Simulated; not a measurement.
Results of PBEsol-D3(BJ) (plane waves, PAW) for wurtzite ZnTe (metastable phase).

Run with plane-wave cutoff 520 eV, 12×12×6 k mesh (along the axes of the cell as run), Fermi–Dirac smearing 0.01 eV, scalar-relativistic PAW data made under PBE.

Shape and atoms are relaxed at each volume.

The direct gap at Γ against volume; x = 100 ln(V/26.884 Å³). One gap is withheld.

```
V (Å³/atom)      x  gap (eV)
-----------  -----  --------
25.809       -4.08     1.627
26.346       -2.02     1.549
26.884        0.00     1.451
27.422        1.98     1.355
27.959        3.92         ?
```

Fit a straight line to the rows shown, give the volume deformation potential and predict the withheld gap.

Means of the 4 rows: x̄ = -1.030, ȳ = 1.4955 eV. Σ(x − x̄)(y − ȳ) = -0.9228 and Σ(x − x̄)² = 20.404, so the slope is -0.0452 eV per unit of x, and dE_g/d ln V = -4.5 eV. At x = 3.92: 1.4955 + (-0.0452) × (3.92 − (-1.030)) = 1.272 eV. The run gives 1.263 eV, 0.009 eV below the line.

Spin–orbit coupling is not included; with these elements it can move the gap by several tenths of an eV or more.

Note: the bulk modulus comes from volumes at which shape and atoms were relaxed.

The program is a quantum-chemistry and plane-wave code.
